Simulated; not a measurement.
A periodic model of amorphous hafnium silicate (Hf9Si21O60): The frame is taken from the quench, at a set temperature of 300 K (mean kinetic temperature of the stretch 333 K), run with the CHGNet potential and a short-range wall. O atoms were pushed apart under 1.9 Å during the dynamics, to hinder bonds among them. The volume is set by the preparation, not predicted. It is a model cell: composition and starting density were chosen by hand, and all elements were melted together. The stretch lasted under a few ps.

```xyz
90
Lattice="10.6694 0.0000 0.0000 0.0000 10.6694 0.0000 0.0000 0.0000 10.6694" Properties=species:S:1:pos:R:3 pbc="T T T"
Hf     1.0454     2.5310     5.1493
Hf     8.8214     1.9652     6.1974
Hf     9.0397     5.0856     5.7583
Hf     4.8848     6.8207     1.0974
Hf     5.6729     4.1418     5.8596
Hf     9.8664     9.1039     5.9510
Hf     6.0342     6.3568     8.5727
Hf     5.4129     7.2807     4.9855
Hf     0.8882     7.7535     1.0538
Si     2.2046     7.9621     6.0664
Si     8.0094     3.2988     1.0692
Si     7.5872     6.0120     2.6778
Si     3.2345     1.0309     3.7647
Si     7.5111     1.4760     9.4390
Si     4.5369     1.0661     6.6685
Si     0.4579     4.6028     8.6612
Si     8.5568     9.6803     8.9574
Si     7.3250    10.2098     4.1722
Si     1.9179     0.2830     0.0791
Si     3.6348     4.5703     9.1528
Si     4.2441     1.7120     9.5363
Si     0.2711     2.8401     0.5737
Si     9.3218     6.9179     8.5661
Si     5.9844     2.1773     3.1401
Si     2.6622     8.7497     9.0817
Si     3.0471     9.1245     2.4160
Si     2.5615     5.1568     5.0410
Si     1.9943     4.9052     1.9751
Si     5.4408     9.2298     8.0419
Si     8.9548     8.7093     2.5422
O      1.9811     7.9677     2.7597
O      9.5239     8.4812     4.0554
O      6.6264     5.9965     5.9205
O      3.5411     1.1638     5.3962
O      0.7437     5.8257     1.3700
O      0.1002     3.5158     9.7361
O      4.3157     1.9421     2.8430
O      3.3771     0.9508     0.0256
O      3.6546     8.0313     5.3434
O      0.0471     1.3390     6.4378
O      1.6611     1.5555     3.5320
O      1.6993     6.4170     5.6127
O     10.1249     9.0030     1.3987
O      6.4163     6.9687    10.4082
O      3.6680     1.4085     8.0695
O     10.3285     4.3107     7.2688
O      5.2069    10.2937     6.8748
O      9.9509     3.3877     4.8700
O      6.4434     0.9303     4.1685
O      4.4203     8.6203     1.6910
O      7.8483     1.5691     7.8738
O      3.4042     5.5767     1.7604
O      8.0657     5.8829     8.3918
O      7.7606     3.7495     6.1889
O      5.2640     7.7446     7.3034
O      9.1959     8.2469     9.5855
O      4.1957     5.8979     9.8721
O      6.9851     9.1424     8.6250
O      4.2275     3.2822     9.9404
O      8.5340     0.0584     5.2133
O      2.0701     9.8687     1.3105
O      1.6760    10.0708     9.3579
O      9.5463     7.3579     6.9205
O      5.8706     1.2478     9.5932
O      0.6416     1.2417     0.3632
O      7.6558     4.8387     1.5401
O      7.8358     9.9427     2.6612
O      4.2068     5.4007     5.1419
O      2.2946     3.7652     5.9468
O      2.2994     7.7382    10.3044
O      8.4539     5.7531     4.0080
O      7.0063     2.3271     1.9268
O      8.3906     7.2359     2.0248
O      4.3184     9.3032     9.1785
O      1.1064     9.0846     5.8016
O      6.0917     3.5906     3.9830
O      7.7978     2.9219    10.1241
O      3.4262    10.1410     3.6237
O      5.9668     6.4793     2.8340
O      4.7991     4.6876     7.8548
O      1.5872     3.4730     1.2468
O      9.5327     2.9328     1.5102
O      1.8746     4.7633     3.6202
O      6.5686     8.9253     4.6965
O      9.2936     9.9928     7.6313
O      5.6120     2.2923     6.5359
O      8.4764     0.2994     9.9988
O     10.6146     6.1364     9.1106
O      2.4052     8.0382     7.6916
O      2.1309     4.7563     8.6351
```

Calculation: PBE, scalar-relativistic without spin-orbit coupling (plane waves to 420 eV, PAW). Sampling: the zone centre alone; Fermi-Dirac width 0.02 eV; no spin polarisation.

Problem. What static pressure (without the ions' kinetic part) does the frame have on this sampling and cutoff?

Solution. 0.66 GPa

Problem. Give the DFT forces beside those of the CHGNet potential, and the mean absolute difference of the components.

Solution. 
| atom | Fx | Fy | Fz | Fx CHGNet | Fy CHGNet | Fz CHGNet |
|---|---|---|---|---|---|---|
| Hf1 | -1.36 | -0.91 | 0.65 | -1.03 | -0.81 | 0.48 |
| Hf2 | 0.07 | -2.07 | 0.72 | -0.14 | -2.02 | 0.92 |
| Hf3 | 0.35 | 1.17 | 0.76 | 0.10 | 1.08 | 0.55 |
| Hf4 | -0.03 | -0.93 | -1.66 | -0.10 | -0.83 | -1.25 |
| Hf5 | 0.74 | -0.56 | 0.54 | 0.83 | -0.67 | 0.53 |
| Hf6 | -0.78 | 0.39 | -0.97 | -0.64 | 0.44 | -1.10 |
| Hf7 | 0.21 | -1.54 | 0.82 | 0.26 | -1.18 | 0.61 |
| Hf8 | 0.83 | 0.37 | 0.33 | 0.55 | 0.65 | 0.08 |
| Hf9 | 0.97 | -0.50 | 0.30 | 0.85 | -0.40 | 0.27 |
| Si10 | 0.80 | -1.44 | -0.03 | 0.97 | -1.37 | -0.09 |
| Si11 | -0.61 | 0.17 | 0.05 | -0.62 | 0.18 | -0.09 |
| Si12 | 0.54 | -0.27 | -0.50 | 0.31 | -0.18 | -0.74 |
| Si13 | 0.06 | 2.13 | -0.13 | 0.03 | 2.26 | -0.07 |
| Si14 | -1.80 | 1.16 | -0.61 | -1.76 | 1.10 | -0.55 |
| Si15 | 0.33 | 2.43 | 0.83 | 0.20 | 2.21 | 0.73 |
| Si16 | 0.49 | 1.89 | -1.27 | 0.63 | 1.96 | -1.09 |
| Si17 | -1.44 | -1.54 | 1.89 | -1.47 | -1.40 | 2.04 |
| Si18 | 0.18 | 1.90 | 0.20 | 0.09 | 1.98 | 0.34 |
| Si19 | -0.63 | -0.50 | -0.13 | -0.76 | -0.59 | -0.01 |
| Si20 | 2.05 | 0.87 | -1.79 | 1.92 | 0.77 | -1.62 |
| Si21 | 2.38 | -0.75 | 1.08 | 2.39 | -0.64 | 1.08 |
| Si22 | -0.65 | -0.63 | -0.29 | -0.75 | -0.70 | -0.21 |
| Si23 | -0.70 | 0.50 | -0.68 | -0.57 | 0.53 | -0.62 |
| Si24 | -1.42 | 0.44 | 2.02 | -1.37 | 0.23 | 2.04 |
| Si25 | 0.73 | 0.79 | 1.36 | 0.70 | 0.72 | 1.34 |
| Si26 | -0.08 | 0.21 | -0.28 | 0.12 | 0.26 | -0.14 |
| Si27 | 0.23 | -0.62 | 1.23 | 0.20 | -0.65 | 1.14 |
| Si28 | -2.07 | 0.30 | -0.35 | -2.00 | 0.26 | -0.37 |
| Si29 | 1.38 | -0.68 | -0.27 | 1.43 | -0.79 | -0.29 |
| Si30 | 0.65 | -0.49 | -0.90 | 0.64 | -0.62 | -0.81 |
| O31 | 0.07 | -0.69 | 0.02 | -0.08 | -0.69 | 0.13 |
| O32 | 0.01 | 0.31 | 0.28 | 0.01 | 0.48 | 0.32 |
| O33 | 0.05 | 0.08 | 0.51 | -0.09 | 0.14 | 0.55 |
| O34 | -0.93 | 0.29 | -0.26 | -0.82 | 0.35 | -0.17 |
| O35 | 0.36 | -0.04 | 0.69 | 0.32 | -0.01 | 0.66 |
| O36 | -0.64 | -1.64 | 2.05 | -0.63 | -1.57 | 2.03 |
| O37 | 0.60 | -0.72 | 0.73 | 0.66 | -0.70 | 0.70 |
| O38 | 0.54 | 0.78 | -0.48 | 0.60 | 0.78 | -0.47 |
| O39 | -0.55 | 0.70 | -0.53 | -0.30 | 0.45 | -0.35 |
| O40 | 0.03 | 0.94 | -1.00 | -0.03 | 0.96 | -0.93 |
| O41 | 1.78 | -0.46 | 0.51 | 1.64 | -0.36 | 0.69 |
| O42 | -0.06 | 0.70 | 0.60 | 0.00 | 0.79 | 0.61 |
| O43 | -1.57 | 0.39 | 1.27 | -1.43 | 0.26 | 1.19 |
| O44 | -1.32 | -0.03 | 0.29 | -1.43 | -0.16 | 0.11 |
| O45 | -0.26 | -0.31 | -1.23 | -0.23 | -0.31 | -1.24 |
| O46 | 0.50 | 0.21 | 0.05 | 0.43 | -0.05 | -0.18 |
| O47 | 0.19 | 0.32 | -0.60 | 0.19 | 0.23 | -0.55 |
| O48 | -0.53 | 0.17 | -0.09 | -0.51 | 0.27 | 0.05 |
| O49 | -0.50 | 0.51 | -1.06 | -0.53 | 0.45 | -1.14 |
| O50 | -0.29 | 0.01 | 0.39 | -0.23 | -0.16 | 0.10 |
| O51 | 0.74 | 0.46 | -0.78 | 0.93 | 0.46 | -1.19 |
| O52 | 1.49 | 0.25 | -0.59 | 1.54 | 0.32 | -0.61 |
| O53 | -0.90 | 0.67 | 0.02 | -0.91 | 0.56 | -0.05 |
| O54 | -0.48 | -0.64 | 0.27 | -0.26 | -0.47 | 0.20 |
| O55 | 0.77 | 0.17 | 0.43 | 0.85 | -0.09 | 0.39 |
| O56 | -0.04 | -0.07 | -1.11 | -0.12 | -0.05 | -1.16 |
| O57 | 0.89 | 0.84 | 0.54 | 1.01 | 0.95 | 0.51 |
| O58 | -0.56 | 0.57 | -0.26 | -0.47 | 0.54 | -0.21 |
| O59 | -1.02 | 0.02 | 0.17 | -1.02 | -0.10 | 0.19 |
| O60 | 0.03 | 0.33 | 0.00 | 0.10 | 0.22 | 0.01 |
| O61 | -0.29 | 0.83 | -0.58 | -0.22 | 0.74 | -0.55 |
| O62 | 0.42 | 0.01 | 0.28 | 0.54 | 0.00 | 0.14 |
| O63 | -0.11 | -0.89 | 0.18 | -0.18 | -0.95 | 0.43 |
| O64 | -0.78 | -0.24 | 0.15 | -0.86 | -0.19 | 0.21 |
| O65 | 0.09 | 0.44 | -0.22 | 0.14 | 0.39 | -0.20 |
| O66 | -0.13 | -0.92 | -0.56 | -0.10 | -0.80 | -0.29 |
| O67 | 0.89 | -0.74 | -0.83 | 0.96 | -0.76 | -0.81 |
| O68 | -1.31 | 0.49 | -0.99 | -1.23 | 0.42 | -0.89 |
| O69 | 0.93 | 1.61 | -0.47 | 0.60 | 1.33 | -0.57 |
| O70 | 0.24 | 0.31 | -0.33 | 0.21 | 0.48 | -0.30 |
| O71 | -0.17 | -0.73 | 0.23 | -0.08 | -0.90 | 0.62 |
| O72 | 0.03 | -0.49 | -0.99 | 0.07 | -0.51 | -1.04 |
| O73 | -0.06 | 1.83 | -0.49 | 0.02 | 1.84 | -0.47 |
| O74 | -2.33 | -0.72 | 0.64 | -2.30 | -0.71 | 0.65 |
| O75 | 0.57 | 0.43 | -0.54 | 0.26 | 0.42 | -0.50 |
| O76 | -0.50 | -0.78 | -0.30 | -0.43 | -0.53 | -0.17 |
| O77 | 0.37 | 1.00 | 1.85 | 0.41 | 0.87 | 1.77 |
| O78 | 0.08 | -1.51 | -1.09 | 0.06 | -1.56 | -1.10 |
| O79 | 0.65 | -0.03 | 1.12 | 0.53 | -0.04 | 1.03 |
| O80 | 0.28 | 0.56 | -0.01 | 0.26 | 0.61 | -0.04 |
| O81 | 0.94 | 0.44 | 0.88 | 0.85 | 0.55 | 0.86 |
| O82 | 1.76 | 0.06 | -1.23 | 1.83 | 0.11 | -1.25 |
| O83 | -0.18 | -0.73 | -0.12 | -0.14 | -0.68 | -0.17 |
| O84 | -1.00 | -1.66 | 0.68 | -1.06 | -1.77 | 0.63 |
| O85 | 1.07 | 0.30 | -1.03 | 1.03 | 0.42 | -1.24 |
| O86 | -1.00 | -1.20 | -0.02 | -0.97 | -0.93 | -0.03 |
| O87 | -0.11 | -1.34 | 0.19 | -0.16 | -1.33 | 0.17 |
| O88 | 0.84 | -0.62 | 0.44 | 0.88 | -0.66 | 0.39 |
| O89 | 0.00 | -0.41 | -0.60 | -0.02 | -0.44 | -0.55 |
| O90 | -1.02 | -0.70 | 0.01 | -1.08 | -0.66 | -0.03 |
(forces in eV/Å)
Mean absolute difference 0.093 eV/Å against an r.m.s. DFT component of 0.85 eV/Å.
